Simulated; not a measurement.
Take VBiO₄ (space group I4_1/a, No. 88; a = 5.166 Å, c = 11.779 Å) as the base.

(Cell as relaxed with PBE.)

Levels (PAW, earlier PAW set): PBE (420 eV, no spin-orbit coupling); r2SCAN (500 eV, without spin-orbit coupling).

Each level relaxes its own structure.

| base | PBE | r2SCAN |
|---|---|---|
| volume per atom | 13.10 Å³ | 12.70 Å³ |
| lattice parameter a | 5.166 Å | 5.121 Å |
| band gap | 2.26 eV | 2.48 eV |

The change: a negative pressure, −1 GPa.

| quantity | PBE | r2SCAN |
|---|---|---|
| band gap | 2.28 eV | … |
| shortest interatomic distance | 1.738 Å | … |
| shift of the gap caused by the change | +0.02 eV | … |

Q: Given the PBE results, estimate those of r2SCAN.

A: 
- band gap, r2SCAN: 2.51 eV
- shortest interatomic distance, r2SCAN: 1.724 Å
- shift of the gap caused by the change, r2SCAN: +0.03 eV

PBE's band gap lies 0.23 eV below r2SCAN's; PBE's shortest interatomic distance lies 0.0133 Å above r2SCAN's (0.8 %). Neither level is exact; r2SCAN is the comparison here, not a measurement.

With Bi present, leaving out spin-orbit coupling can change the band edges. Load acts through the strain it causes; cell and atoms are relaxed under it. No phonon test of stability was made. Seeded moments were not kept for the base. All final runs are without spin polarisation.
